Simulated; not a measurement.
A run: MgO with a change (holes 1.0×10^21 cm⁻³); Kohn–Sham DFT with the PBE functional, run with PAW and 420 eV plane waves, no SOC.

Input:

Input:
```yaml
crystal:
  lattice:
    - [0, 2.1268735204, 2.1268735204]
    - [2.1268735204, 0, 2.1268735204]
    - [2.1268735204, 2.1268735204, 0]
  atoms:
    - { symbol: O, position: [0, 0, 0] }
    - { symbol: Mg, position: [0.5, 0.5, 0.5] }
basis: { ecutwfc: 420, ecutrho_ratio: 4, xc_grid: 2, fft_grid_basis: typed }
kpoints: { mp_grid: { grid: [31, 31, 31] } }
hamiltonian:
  xc: pbe
  dispersion: none
  pseudopotentials: { kind: paw }
total_charge: 0.019242
scf: { occupations: { method: fermi_dirac, width: 0.0259 }, convergence: { dr2_threshold: 0.0000000002 } }
relax: { f_tol: 0.005, max_steps: 30 }
output: { forces: true, stress: true }
checkpoint: { write: state.ck, write_every: 1000 }
```

Output (explanatory and most iteration lines left out):

```
Relaxation: its limit of steps is 30 (relax.max_steps)
Pseudopotential: O, paw, valence charge 6
Pseudopotential: Mg, paw, valence charge 10
Crystal: 2 atoms, lattice volume = 19.242 Å³
Basis set: ecut = 420 eV, 339 PW (Γ), exchange–correlation on 48×48×48 points (8 copies of the dense FFT grid, shifted against one another)
Bands: 12, of which v1, the nominal top of the filled ones, is band 8 counted from 1 (7 counted from 0)
Symmetry: 48 space group operations
Space group: Fm-3m (ITA 225), of the structure as read, at distance tolerance 2.7e-5 Å
k-points: 816 of 29791
Functional: x = pbe(κ = 0.804, μ = 0.2195149727645171), c = pbe(β = 0.06672455060314922)
SCF iter   1: F=—  HF=-2494.288102 eV  |F-HF|=—  |Δ(HF+E_count)|=         —  Δρ=3.51e-3  dr2=1.27e-3  ethr=1.77e-3  ⟨swp⟩=5.9  Hψ=57778  notcnv=0
SCF iter   2: F=—  HF=-2494.288054 eV  |F-HF|=—  |Δ(HF+E_count)|=   4.85e-5  Δρ=1.74e-3  dr2=4.64e-4  ethr=7.96e-6  ⟨swp⟩=2.7  Hψ=23369  notcnv=0
SCF 1 converged in 6 iterations: F = -2494.287886 eV  dr2 = 8.20e-12
relax step   1: F+E_penalty+E_count = -2494.28788637 eV  Δ(F+E_penalty+E_count) = +0.000e0 eV  max|allowed force component| = 1.903e-29 eV/Å  Δτ_max = 0.0000 Å  (6 SCF iters, accepted)
SCF converged after 6 iterations
Free energy (F): -2494.287886 eV
Internal energy: -2494.287067 eV  (E = F + TS)
E sigma→0 (E₀):  -2494.287477 eV
Entropy (-TS):   -0.000820 eV (-0.410 meV/atom)
Fermi energy:    7.687232 eV
--- Forces (eV/Å), atoms counted from 1 ---
  atom   1  O     -0.00000000     0.00000000    -0.00000000
  atom   2  Mg     0.00000000    -0.00000000     0.00000000
--- Stress (GPa, compression-positive) ---
        0.946778      -0.000000       0.000000
        0.000000       0.946778      -0.000000
        0.000000       0.000000       0.946778
  P = ⅓ Tr σ = 0.9468 GPa (9.468 kbar)
--- Relaxed structure (1 steps of the walk, 1 accepted, 0 SCFs on fresh bases) ---
  atoms:
    - { symbol: O, position: [0.0, 0.0, 0.0] }
    - { symbol: Mg, position: [0.5, 0.5, 0.5] }
```

Carriers are added with a uniform compensating background; total energy and stress of such cells depend on the potential's zero and are not compared. Each relaxation kept the symmetry of its starting cell; stability was not tested.
